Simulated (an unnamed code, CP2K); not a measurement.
An unnamed-code input for a self-consistent single point of SiO2 (P4_2/mnm, 6 atoms in the cell) (DFT, PBE, plane waves, PAW files):

Unnamed-code input:
```yaml
# SiO2
crystal:
  lattice:
    - [4.07881200, 0.00000000, 0.00000000]
    - [0.00000000, 4.07881200, 0.00000000]
    - [0.00000000, 0.00000000, 2.59527400]
  atoms:
    - { symbol: Si, position_ang: [2.03940600, 2.03940600, 1.29763700] }
    - { symbol: Si, position_ang: [0.00000000, 0.00000000, 0.00000000] }
    - { symbol: O, position_ang: [2.82726933, 2.82726933, 0.00000000] }
    - { symbol: O, position_ang: [1.25154267, 1.25154267, 0.00000000] }
    - { symbol: O, position_ang: [3.29094867, 0.78786333, 1.29763700] }
    - { symbol: O, position_ang: [0.78786333, 3.29094867, 1.29763700] }
kpoints:
  mp_grid: { grid: [4, 4, 6] }
hamiltonian:
  xc: pbe
  pseudopotentials: { paw: { folder: ./paw }, kind: paw }
scf:
  occupations: { method: fixed }
output:
  forces: true
  eigenvalues: true
  stress: true
```

### Question
Translate this input to CP2K.

### Answer
One input that does it (others would too):

```
&GLOBAL
  PROJECT calc
  RUN_TYPE ENERGY_FORCE
  PRINT_LEVEL MEDIUM
&END GLOBAL
&FORCE_EVAL
  METHOD Quickstep
  STRESS_TENSOR ANALYTICAL
  &DFT
    BASIS_SET_FILE_NAME BASIS_MOLOPT
    POTENTIAL_FILE_NAME GTH_POTENTIALS
    &QS
      METHOD GPW
      EPS_DEFAULT 1E-10
    &END QS
    &MGRID
      CUTOFF 450
      REL_CUTOFF 60
      NGRIDS 5
    &END MGRID
    &SCF
      SCF_GUESS ATOMIC
      EPS_SCF 1E-6
      MAX_SCF 100
      ADDED_MOS 6
      &DIAGONALIZATION
        ALGORITHM STANDARD
      &END DIAGONALIZATION
      &MIXING
        METHOD BROYDEN_MIXING
        ALPHA 0.4
        NBUFFER 8
        BETA 1.5
      &END MIXING
    &END SCF
    &KPOINTS
      SCHEME MONKHORST-PACK 4 4 6
      GAMMA_CENTERED T
    &END KPOINTS
    &XC
      &XC_FUNCTIONAL PBE
      &END XC_FUNCTIONAL
    &END XC
    &PRINT
      &MO
        EIGENVALUES T
        OCCUPATION_NUMBERS T
        NDIGITS 8
        FILENAME mo
        &EACH
          QS_SCF 0
        &END EACH
        ADD_LAST NUMERIC
      &END MO
      &MULLIKEN ON
      &END MULLIKEN
    &END PRINT
  &END DFT
  &SUBSYS
    &CELL
      ABC 4.07881200 4.07881200 2.59527400
      ALPHA_BETA_GAMMA 90.00000000 90.00000000 90.00000000
      PERIODIC XYZ
    &END CELL
    &COORD
      SCALED
      Si       0.50000000     0.50000000     0.50000000
      Si       0.00000000     0.00000000     0.00000000
      O        0.69316000     0.69316000     0.00000000
      O        0.30684000     0.30684000     0.00000000
      O        0.80684000     0.19316000     0.50000000
      O        0.19316000     0.80684000     0.50000000
    &END COORD
    &KIND Si
      BASIS_SET DZVP-MOLOPT-SR-GTH-q4
      POTENTIAL GTH-PBE-q4
    &END KIND
    &KIND O
      BASIS_SET DZVP-MOLOPT-SR-GTH-q6
      POTENTIAL GTH-PBE-q6
    &END KIND
  &END SUBSYS
  &PRINT
    &FORCES ON
    &END FORCES
    &STRESS_TENSOR ON
    &END STRESS_TENSOR
  &END PRINT
&END FORCE_EVAL
```

Basis settings and potentials, where a program has them, do not carry over. This input uses DFT PBE, GPW, DZVP-MOLOPT-SR-GTH basis, GTH-PBE potentials (GTH_POTENTIALS).

The starting cell comes from a database of computed structures (which also holds hypothetical and non-ambient phases and stackings), without a prior relaxation at this level. Its lattice was rescaled by a random factor within 2.5 % of one. For this run, on top of that: lattice scaled by 0.98.
